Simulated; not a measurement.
Here is the system:

End structure of H on the unreconstructed (001) (indexed on the two-atom tetragonal cell) surface of TiAl (top plane Ti), one in a 2x2 cell, started at the site 'top Ti':

```xyz
21
Lattice="5.6510 0.0000 0.0000 0.0000 5.6510 0.0000 0.0000 0.0000 27.5000" Properties=species:S:1:pos:R:3 pbc="T T T"
Ti     1.4127     1.4127     9.7751
Ti     1.4127     4.2382     9.7751
Ti     4.2382     1.4127     9.7751
Ti     4.2382     4.2382     9.7751
Al     0.0000     0.0000    11.7128
Al     0.0000     2.8255    11.7128
Al     2.8255     0.0000    11.7128
Al     2.8255     2.8255    11.7128
Ti     1.4127     1.4127    13.7644
Ti     1.4127     4.2382    13.7438
Ti     4.2382     1.4127    13.7438
Ti     4.2382     4.2382    13.7652
Al    -0.0035    -0.0035    15.7852
Al    -0.0035     2.8290    15.7852
Al     2.8290    -0.0035    15.7852
Al     2.8290     2.8290    15.7852
Ti     1.4127     1.4127    17.6841
Ti     1.4127     4.2382    17.7646
Ti     4.2382     1.4127    17.7646
Ti     4.2382     4.2382    17.6945
H      1.4127     1.4127    19.4860
```

Slab: 21 atoms, 8.0 Å thick at the start under the adsorbate (thin: gaps and levels are the slab's own); k 5x5x1, smearing 0.1 eV, dipole-corrected; single point; on the structure that PBE left; no spin, no spin-orbit, no U, no dispersion correction. Symmetry kept H straight above a Ti atom, so this site need not be a minimum.

Negative values mean binding.

Q: What is the computed work function of the top face (r2SCAN, at the PBE geometry)?

A: 4.59 eV

Q: Estimate the change of the work function that r2SCAN, at the PBE geometry returns for this input.

A: 0.13 eV

Q: What adsorption energy against ½ H2(g) at the same level does r2SCAN, at the PBE geometry give?

A: -0.14 eV
